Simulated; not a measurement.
Start from AlN in the wurtzite structure (space group P6_3mc, No. 186; a = 3.130 Å, c = 5.018 Å). Axes: x lies along a and z along c of the hexagonal cell.

One thing is altered: the cell is stretched by 0.60 % along x with no lateral relaxation; the atoms relax in the strained cell.

All numbers come from PBE (PAW; 420 eV plane waves; without spin-orbit coupling).

Problem. Give the band edges at the high-symmetry points of the new zone, measured from its valence-band maximum.

Solution. 
```csv
point,valence edge (eV),conduction edge (eV)
Γ,0.00,3.97
Y,-0.73,5.66
C₀,-2.34,5.05
Σ₀,-2.34,5.05
Z,-0.53,6.23
A₀,-0.79,7.33
E₀,-0.79,7.33
T,-1.34,5.21
S,-0.68,5.74
R,-1.34,5.23
```

The gap is 3.97 eV, direct at Γ.

Stability against distortions was not tested. k-point labels follow each cell's own Brillouin zone.
